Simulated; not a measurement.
Start from ZrN in the rock salt structure (space group Fm-3m, No. 225; a = 4.5864 Å; relaxed with 0.1 eV smearing). Axes: x, y, z lie along the cube axes.

Method: r2SCAN, spin-orbit coupling left out.

Modification: a pure shear with ε_yz = ε_zy = -0.0089, atoms relaxed at fixed cell.

Problem. What happens to the energy relative to the base?

Solution. The energy goes up by 1.5 meV/atom.

Problem. Predict the new stress.

Solution. The stress (xx, yy, zz, yz, xz, xy; compression positive) is (0.0, 0.0, 0.0, 2.3, 0.0, 0.0) GPa.

The cells carry an imposed strain or load. Whether these cells are dynamically stable was not tested. The final runs are not spin-polarised. An odd electron count without spin: ZrN.
